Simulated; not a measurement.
# A computed series for CsPbBr3: response to strain

The reference is CsPbBr3 in the cubic perovskite structure (space group Pm-3m, No. 221).

```
CELL_PARAMETERS angstrom
      5.87207     0.00000     0.00000
      0.00000     5.87207     0.00000
      0.00000     0.00000     5.87207
ATOMIC_POSITIONS crystal
  Cs 0.00000 0.00000 0.00000
  Pb 0.50000 0.50000 0.50000
  Br 0.50000 0.00000 0.50000
  Br 0.00000 0.50000 0.50000
  Br 0.50000 0.50000 0.00000
```

Strains are applied to the cell and any free atomic positions relax.

The values are results of plane-wave PAW DFT at the PBEsol level (unnamed code 420 eV), spin-orbit coupling left out, not measurements.

Notes on the quantities. energy relative to the base: free energy F; electron mass: degenerate bands, along [100].

```csv
variant,energy relative to the base,electron mass,band gap
base,0 meV/atom,"0.077, 0.74, 0.74 mₑ (at R)",1.43 eV
isotropic strain +0.60 %,+0.9 meV/atom,"0.080, 0.76, 0.76 mₑ (at R)",1.50 eV
isotropic strain +1.20 %,+3.4 meV/atom,"0.083, 0.78, 0.78 mₑ (at R)",1.57 eV
isotropic strain +1.80 %,?,?,?
isotropic strain +2.40 %,+13 meV/atom,"0.088, 0.82, 0.82 mₑ (at R)",1.70 eV
isotropic strain +3.00 %,+20 meV/atom,"0.091, 0.84, 0.84 mₑ (at R)",1.76 eV
```

Problem. Fill in the withheld entries from the trend.

Solution. 
- isotropic strain +1.80 %, energy relative to the base: +7.4 meV/atom
- isotropic strain +1.80 %, electron mass: 0.086, 0.80, 0.80 mₑ (at R)
- isotropic strain +1.80 %, band gap: 1.64 eV

With Pb present, leaving out spin-orbit coupling can change the band edges. Masses are band curvatures over ±0.01 Å⁻¹ around the edge. No phonon test of stability was made. Many cubic perovskites are stable only at high temperature; tilts and polar distortions were not tested. This is not the structure that CsPbBr3 has at room temperature and ambient pressure.
